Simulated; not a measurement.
Consider the following.

```
CELL_PARAMETERS angstrom
      4.60274     0.00000     0.00000
      2.30137     3.98609     0.00000
      2.30137    -1.32870     3.41629
ATOMIC_POSITIONS crystal
  Se 0.00000 0.00000 0.00000
  Pb 0.00000 0.50000 0.50000
```

No spin polarisation.

Calculations: unnamed code, PBE, PAW, cutoff 420 eV, scalar-relativistic without spin-orbit coupling, earlier PAW set. Γ-centred 9×9×9 mesh, Fermi–Dirac width 0.05 eV.

Predict the band gap.

0.07 eV.

What is the computed gap character?

Indirect, L → T.

Predict the electron mass.

0.26 mₑ along k, 0.12 mₑ across (at L).

Spin-orbit coupling, missing from the scalar runs, can matter with Pb. The cells carry an imposed strain or load. Effective masses come from finite differences of ±0.01 Å⁻¹. Along k means along the line from Γ to the band edge. No phonon test of stability was made. The cell was made from PbSe in the rock salt structure (space group Fm-3m, No. 225) by this change: biaxial strain +4.69 %, plane normal [111], relaxed out of plane. The zero or small gap of PbSe under biaxial strain +4.69 %, plane normal [111], relaxed out of plane can change with the level of theory.
